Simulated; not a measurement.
Take WSe$_{2}$ in the 2H-MoS2 type structure (space group P6_3/mmc, No. 194; a = 3.2790 Å, c = 12.7858 Å; layered, stacked along the Cartesian z axis) as the base.

All numbers come from Kohn–Sham DFT with the PBE-D3(BJ) functional, run with PAW and 420 eV plane waves, scalar-relativistic without spin-orbit coupling, earlier PAW set.

Before the change:

| Quantity | Value |
|---|---|
| Valence-band top at Γ | 0.00, -0.96, -1.20 eV |
| Smallest direct gap | 1.57 eV |
| Band gap | 0.87 eV |

Modification: a free-standing slab of 3 layers (9 atoms, 3 a layer) is cut normal to the stacking axis, with 15 Å of vacuum and the in-plane cell relaxed.

**Question.** Predict the new thickness between the outermost nuclei.

**Answer.** The thickness between the outermost nuclei comes out as 16.17 Å.

**Question.** What happens to the valence-band top at Γ?

**Answer.** The valence-band top at Γ (three highest levels, from the VBM) changes from 0.00, -0.96, -1.20 eV to 0.00, -0.28, -0.91 eV.

**Question.** What does the calculation give for the gap character after the change?

**Answer.** The gap character is indirect, Γ → K–Γ (45 % along).

**Question.** What happens to the smallest direct gap?

**Answer.** The smallest direct gap grows by 0.03 eV, from 1.57 eV to 1.60 eV.

**Question.** What does the calculation give for the band gap after the change?

**Answer.** The band gap increases by 0.21 eV to 1.08 eV.

Spin-orbit coupling, missing from the scalar runs, can matter with W. Whether these cells are dynamically stable was not tested. k-point labels follow each cell's own Brillouin zone.
